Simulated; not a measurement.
Consider Ca in the fcc (Cu type) structure (space group Fm-3m, No. 225; a = 5.5264 Å).

Structures relaxed with PBE/PAW, no spin-orbit coupling, earlier PAW set.

Base:

Simulated powder pattern, Cu Kα1, λ = 1.54056 Å (kinematic, ideal powder, no thermal factors, no anomalous dispersion; the 14 strongest lines at most, above 2 %, up to 2θ = 90°):

```tsv
2θ (°)	I/Imax (%)	hkl
27.94	100	(111)
32.37	50	(200)
46.44	33	(220)
55.07	38	(311)
57.74	11	(222)
67.77	4.7	(400)
74.82	14	(331)
77.12	13	(420)
86.13	9.4	(422)
```

The change: a fraction x = 0.25 of the Ca sites is given to Sc, ordered in a cell of 4 atoms (starting symmetry Pm-3m) and fully relaxed.

Starting cell:

```xyz
4
Lattice="-5.3281 0.0000 0.0000 0.0000 -5.3281 0.0000 0.0000 0.0000 5.3281" Properties=species:S:1:pos:R:3 pbc="T T T"
Ca     0.0000     0.0000     0.0000
Ca    -2.6640    -5.3281     2.6640
Sc    -5.3281    -2.6640     2.6640
Ca    -2.6640    -2.6640     0.0000
```

Problem. Predict the new powder pattern.

Solution. 
Simulated powder pattern, Cu Kα1, λ = 1.54056 Å (kinematic, ideal powder, no thermal factors, no anomalous dispersion; the 14 strongest lines at most, above 2 %, up to 2θ = 90°):

```csv
2θ (°),d (Å),I/Imax (%),hkl
29.25,3.051,100,(111)
33.90,2.642,50,(200)
48.70,1.868,32,(220)
57.83,1.593,36,(311)
60.66,1.525,10,(222)
71.34,1.321,4.5,(400)
78.91,1.212,13,(331)
81.38,1.181,12,(420)
```

The indices refer to each structure's own conventional cell; one index is shown for lines that coincide. The space group is now Pm-3m (No. 221).

Each cell is one ordered arrangement of few atoms, which overstates ordering effects compared with a random alloy. Stability against distortions was not tested. All final runs are without spin polarisation. An odd electron count without spin: Ca3Sc. Ca3Sc has a high density of states at the Fermi level and may be magnetic at this level.
